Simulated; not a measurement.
System: antifluorite Li2Se. Method: rVV10 (PAW).

Settings: plane-wave cutoff 500 eV, 10×10×10 k mesh, gaussian smearing 0.02 eV, scalar-relativistic PAW data made under PBE.

Cell (relaxed at this level):

```
CELL_PARAMETERS angstrom
      0.00000     3.00547     3.00547
      3.00547     0.00000     3.00547
      3.00547     3.00547     0.00000
ATOMIC_POSITIONS crystal
  Li 0.25000 0.25000 0.25000
  Li 0.75000 0.75000 0.75000
  Se 0.00000 0.00000 0.00000
```

**Question.** What does this level give for the band gap?

**Answer.** 
* **band gap**: 2.88 eV (on the SCF k mesh)

Spin–orbit coupling is not included.

Computed values are for the static lattice.

The result took very roughly 9 core-seconds.
